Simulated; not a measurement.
The reference is InP in the zinc blende structure (space group F-43m, No. 216; a = 5.9595 Å). Axes: x, y, z lie along the cube axes.

Calculations: PBE (PAW, spin-orbit coupling left out).

For the base:

```
Quantity                 Value
-------------  ---------------
Electron mass  0.037 mₑ (at Γ)
```

Perturbation: biaxial strain −1.25 %, plane normal [111], relaxed out of plane (Cartesian); in-plane vectors clamped, the third vector and the atoms free.

Q: What happens to the electron mass?

A: The electron mass goes from 0.037 mₑ (at Γ) to 0.045 mₑ out of plane, 0.043 mₑ in plane (at Γ).

Q: What does the calculation give for the out-of-plane strain after the change?

A: The out-of-plane strain is +0.70 %.

The levels and masses belong to the bands next to the band gap. Masses are band curvatures over ±0.01 Å⁻¹ around the edge. No phonon test of stability was made.
